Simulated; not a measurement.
Starting structure for a constructed model of the (111) surface of fcc Au, a layer of Zr in place of the second plane (bottom of the slab: a bare face, its two planes held).

```xyz
6
Lattice="2.9396 0.0000 0.0000 -1.4698 2.5458 0.0000 0.0000 0.0000 28.5000" Properties=species:S:1:pos:R:3 pbc="T T T"
Au     0.0000     1.6972     8.0156
Au     1.4698     0.8486    10.4157
Au     0.0000     0.0000    12.8159
Au     0.0000     1.6972    15.2161
Zr     1.4698     0.8486    17.8503
Au     0.0000     0.0000    20.4844
```

Method: PBE (plane waves to 420 eV, PAW).

Model: 6-atom slab, 12.5 Å thick at the start, 15x15x1 mesh, Fermi-Dirac 0.1 eV, dipole correction, 2 atoms held, the rest relaxed; start symmetry kept, larger cells not searched; no spin, no spin-orbit, no U. Held atoms (counted from 1): 1, 2.

**Question.** Which atoms move most when this structure relaxes, how far, and what energy is gained?

**Answer.** the energy falls by 0.16 eV. It is one candidate, not shown to be the stable structure of the face. Moves over a fifth of the largest (Å, atoms counted from 1):

```tsv
atom	Δx	Δy	Δz
Au6	0.00	0.00	-0.32
Zr5	0.00	0.00	-0.11
Au4	0.00	0.00	0.08
```

Path of the relaxation:

```
step  E − E_final (eV)  largest force component (eV/Å)
----  ----------------  ------------------------------
1                0.155                           0.839
2                0.010                           0.165
3                0.000                           0.070
4                0.000                           0.012
```
